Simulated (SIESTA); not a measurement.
Input and output of a self-consistent single point for a sheet of CdI₂ (3 atoms in the cell) (SIESTA).

Level of theory: GGA PBE, numerical atomic orbitals TZP, PseudoDojo PBE standard norm-conserving potentials (rewritten from UPF to PSML) in SIESTA.

The change in words: lattice scaled in the plane by 0.98. Reference geometry:
```xyz
3
Lattice="4.2400 0.0000 0.0000 -2.1200 3.6719 0.0000 0.0000 0.0000 17.4474" Properties=species:S:1:pos:R:3 pbc="T T T"
Cd     0.1094     0.0613     8.8026
I     -0.0944     2.3864    10.3722
I      2.1051     1.2242     6.9963
```

Reference input (self-consistent single point, DFT, GGA PBE, numerical atomic orbitals TZP, PseudoDojo PBE standard norm-conserving potentials (rewritten from UPF to PSML)): XC.functional = GGA; XC.authors = PBE; potentials = PseudoDojo PBE standard; PAO.BasisSize = TZP; PAO.EnergyShift = 0.01 Ry; MeshCutoff = 400 Ry; kgrid.MonkhorstPack = 6 6 1; OccupationFunction = FD; ElectronicTemperature = 100 meV; MaxSCFIterations = 150; SCF.Mixer.Method = Pulay; SCF.Mixer.Weight = 0.1. This run's input differs from it in these lines:

```diff
@@ -12,4 +12,4 @@
 %block LatticeVectors
-     8.012438768    0.000000000    0.000000000
-    -4.006219384    6.938976064    0.000000000
+     7.852189993    0.000000000    0.000000000
+    -3.926094997    6.800196467    0.000000000
      0.000000000    0.000000000   32.970724439
@@ -18,5 +18,5 @@
 %block AtomicCoordinatesAndAtomicSpecies
-     0.206696883    0.115880900   16.634554748  1
-    -0.178473067    4.509730751   19.600535177  2
-     3.977999575    2.313357474   13.220996734  2
+     0.202562945    0.113563281   16.634554748  1
+    -0.174903606    4.419536086   19.600535177  2
+     3.898439583    2.267090299   13.220996734  2
 %endblock AtomicCoordinatesAndAtomicSpecies
```

The program printed (abridged):

```
        iscf     Eharris(eV)        E_KS(eV)     FreeEng(eV)     dDmax    Ef(eV) dHmax(eV)
   scf:    1    -5462.424104    -5469.236642    -5469.236642  1.552363 -2.625216 15.851743
   scf:    2    -5472.288875    -5470.857929    -5470.857929  0.155884 -2.952433 11.310709
   scf:    3    -5473.007370    -5472.405706    -5472.405708  0.348618 -3.510207  0.946303
   scf:    4    -5472.516285    -5472.468690    -5472.468692  0.059196 -3.512362  0.367054
   scf:    5    -5472.492537    -5472.485084    -5472.485086  0.030801 -3.490163  0.166721
   [... 5 lines left out ...]
   scf:   11    -5472.486720    -5472.486718    -5472.486720  0.000425 -3.514392  0.001847
   scf:   12    -5472.486718    -5472.486718    -5472.486720  0.000102 -3.514443  0.000477
   scf:   13    -5472.486718    -5472.486718    -5472.486720  0.000012 -3.514408  0.000010
   scf:   14    -5472.486718    -5472.486718    -5472.486720  0.000001 -3.514408  0.000009
SCF Convergence by DM+H criterion
max |DM_out - DM_in|         :     0.0000006999
max |H_out - H_in|      (eV) :     0.0000092147
SCF cycle converged after 14 iterations

Using DM_out to compute the final energy and forces

siesta: E_KS(eV) =            -5472.4867

siesta: E_KS - E_eggbox =     -5472.4867

siesta: Atomic forces (eV/Ang):
     1   -0.496612   -0.305377   -1.053911
     2    0.365107    0.235268    1.034109
     3    0.132628    0.071330    0.021241
   Tot    0.001123    0.001221    0.001440
   Max    1.053911
   Res    0.550936    sqrt( Sum f_i^2 / 3N )
   Max    1.053911    constrained

Stress tensor Voigt[x,y,z,yz,xz,xy] (kbar):       -8.66      -11.51       -9.74       -1.48       -2.05        2.34
(Free)E + p*V (eV/cell)    -5470.8630
Target enthalpy (eV/cell)    -5472.4867

   [... lines left out ...]
siesta: FreeEng =     -5472.486720
   [... lines left out ...]

siesta: Cell volume =        260.882020 Ang**3

siesta: Pressure (static):
siesta:                Solid            Molecule  Units
siesta:           0.00006779          0.00003458  Ry/Bohr**3
siesta:           0.00622402          0.00317463  eV/Ang**3
siesta:           9.97197968          5.08631318  kBar

siesta: Electric dipole (a.u.)  =    0.000000    0.000000    0.131406
siesta: Electric dipole (Debye) =    0.000000    0.000000    0.334001
```

The run converged in 14 iterations. Against the reference run the free energy rises by 13.1 meV/atom, the largest force goes from 1.030 to 1.204 eV/Å and the gap on the mesh goes from 2.496 to 2.482 eV.

The starting cell was generated: these elements placed on a structure prototype, without a prior relaxation; it need not be a known phase or ordering of this composition. Its atoms were displaced at random. For this run, on top of that: lattice scaled in the plane by 0.98. Spin-orbit coupling is off. Values carry the incompleteness of an atom-centred basis. Forces in this geometry exceed 1 eV/Å.
